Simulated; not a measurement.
Unnamed-code run on ZnF2 (P4_2/mnm, 6 atoms in the cell): self-consistent single point.

Level of theory: PBE, PAW files (plane waves; the unnamed code).

The change in words: lattice scaled by 0.98. Reference geometry:
```xyz
6
Lattice="4.7000 0.0000 0.0000 0.0000 4.7000 0.0000 0.0000 0.0000 3.1300" Properties=species:S:1:pos:R:3 pbc="T T T"
Zn     0.0000     0.0000     0.0000
Zn     2.3500     2.3500     1.5650
F      1.4241     1.4241     0.0000
F      3.7741     0.9259     1.5650
F      0.9259     3.7741     1.5650
F      3.2759     3.2759     0.0000
```

Reference input (self-consistent single point, DFT, PBE, plane waves, PAW files): basis.ecutwfc = 420 eV; kpoints.mp_grid.grid = 5 5 7; hamiltonian.xc = pbe; hamiltonian.pseudopotentials = {kind: paw} (an earlier, softer set of the program's PAW files); scf.occupations.method = fermi_dirac; scf.occupations.width = 0.01 eV. This run's input differs from it in these lines:

```diff
@@ -3,5 +3,5 @@
   lattice:
-    - [4.700000, 0.000000, 0.000000]
-    - [0.000000, 4.700000, 0.000000]
-    - [0.000000, 0.000000, 3.130000]
+    - [4.606000, 0.000000, 0.000000]
+    - [0.000000, 4.606000, 0.000000]
+    - [0.000000, 0.000000, 3.067400]
   atoms:
```

Log, with long lists cut:

```
SCF iter   1: F=—  HF=-9880.279346 eV  |F-HF|=—  |Δ(HF+E_count)|=         —  Δρ=2.05e-1  dr2=1.65e1  ethr=3.10e-3  ⟨swp⟩=6.0  Hψ=3420  notcnv=0
all-band conjugate gradients solve this SCF's bands
preconditioner: auto → Resta (q_TF=auto, 2.628 Å⁻¹)
SCF iter   2: F=—  HF=-9874.542723 eV  |F-HF|=—  |Δ(HF+E_count)|=    5.74e0  Δρ=4.23e-2  dr2=9.51e-1  ethr=3.10e-3  ⟨swp⟩=3.0  Hψ=2147  notcnv=0  defer=43
   [... lines left out ...]
SCF iter   7: F=—  HF=-9873.866274 eV  |F-HF|=—  |Δ(HF+E_count)|=   8.24e-5  Δρ=6.18e-4  dr2=1.30e-4  ethr=3.49e-6  ⟨swp⟩=2.0  Hψ=1354  notcnv=0  defer=43
SCF iter   8: F=—  HF=-9873.866298 eV  |F-HF|=—  |Δ(HF+E_count)|=   2.44e-5  Δρ=9.81e-5  dr2=3.92e-6  ethr=2.50e-7  ⟨swp⟩=2.0  Hψ=1344  notcnv=0  defer=43
SCF iter   9: F=—  HF=-9873.866323 eV  |F-HF|=—  |Δ(HF+E_count)|=   2.47e-5  Δρ=2.02e-5  dr2=1.54e-7  ethr=7.53e-9  ⟨swp⟩=2.1  Hψ=1217  notcnv=0  defer=43
SCF iter  10: F=-9873.866323 eV  HF=-9873.866323 eV  |F-HF|=1.72e-9  |Δ(HF+E_count)|=   5.69e-8  Δρ=1.41e-6  dr2=9.40e-10  ethr=1.92e-10  ⟨swp⟩=10.6  Hψ=3594  notcnv=0
SCF 1 converged in 10 iterations: F = -9873.866323 eV  dr2 = 9.40e-10
Free energy (F): -9873.866323 eV
Internal energy: -9873.866323 eV  (E = F + TS)
E sigma→0 (E₀):  -9873.866323 eV
Fermi energy:    6.621394 eV
--- Forces (eV/Å), atoms counted from 1 ---
  atom   1  Zn     0.00000000    -0.00000000    -0.00000000
  atom   2  Zn     0.00000000    -0.00000000    -0.00000000
  atom   3  F     -0.08463831    -0.08463831    -0.00000000
  atom   4  F     -0.08463831     0.08463831     0.00000000
  atom   5  F      0.08463831    -0.08463831    -0.00000000
  atom   6  F      0.08463831     0.08463831     0.00000000
--- Stress (GPa, compression-positive) ---
       14.738430       0.000000       0.000000
        0.000000      14.738430       0.000000
        0.000000       0.000000      17.142981
  P = ⅓ Tr σ = 15.5399 GPa (155.399 kbar)
  The stress holds the Pulay correction. Without it, at fixed plane waves, as pw.x and ABINIT print it: P = 14.9514 GPa
```

The run converged in 10 iterations. Against the reference run the free energy goes up by 45.4 meV/atom, the pressure goes from 6.42 to 15.54 GPa, the largest force goes from 0.019 to 0.120 eV/Å and the gap on the mesh goes from 3.572 to 3.686 eV.

The starting cell has typed, rounded lattice constants, without a prior relaxation at this level. For this run, on top of that: lattice scaled by 0.98. With a pressure of about 16 GPa the cell is away from its equilibrium volume at this level. The unnamed code's pressure includes its estimate of the finite-basis (Pulay) stress. Without the estimate this run gives 14.95 GPa.

Keys are those of the unnamed code.
